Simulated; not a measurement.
Take Fe in the bcc (W type) structure (space group Im-3m, No. 229; a = 2.832 Å; ferromagnetic) as the base. Axes: x, y, z lie along the cube axes.

Computed with PBE, PAW, 420 eV (without spin-orbit coupling), earlier PAW set.

Before the change:

```
Item                         Value
-------------------  -------------
Largest site moment        2.22 μB
Magnetic state       ferromagnetic
```

The change: a free-standing slab of 1 layer (1 atom, 1 a layer) is cut normal to [110], with 15 Å of vacuum and the in-plane cell held at bulk; forces were under the threshold from the start, so the atoms kept their bulk positions.

Q: Predict the new largest site moment and magnetic state.

A: The largest site moment goes up by 0.59 μB, from 2.22 μB to 2.81 μB; the magnetic state remains ferromagnetic.

The magnetic state is the one reached from the starting moments; the real material's order can differ, and small cells can't hold many antiferromagnetic ones. Stability against distortions was not tested.
